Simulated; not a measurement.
Base system: BaTe in the rock salt structure (space group Fm-3m, No. 225; a = 6.941 Å). Axes: x, y, z lie along the cube axes.

Computed with DFT with PBEsol, PAW potentials and a 420 eV plane-wave cutoff, no spin-orbit coupling.

Before the change:

| Quantity | Result |
|---|---|
| Valley order | X along ⟨100⟩ 1.46 eV; a point along ⟨111⟩, about 0.2 Å⁻¹ from Γ 2.93 eV |
| Pressure | 0.00 GPa |

It is then changed as follows: compressive biaxial strain of 1.25 % in the plane normal to [111], as in epitaxy on a mismatched substrate; the out-of-plane cell vector and the atoms relax.

### Question
Predict the new valley order and pressure.

### Answer
The valley order (the lowest conduction-band minima on the path, energy above the VBM, named in the base's zone) becomes X along [010] 1.40 eV; Γ 2.74 eV (base: X along ⟨100⟩ 1.46 eV; a point along ⟨111⟩, about 0.2 Å⁻¹ from Γ 2.93 eV); the pressure (mean of the normal stresses, compression positive) goes from zero to 0.39 GPa.

With Te present, leaving out spin-orbit coupling can change the band edges. The levels and masses belong to the bands next to the band gap. No phonon test of stability was made.
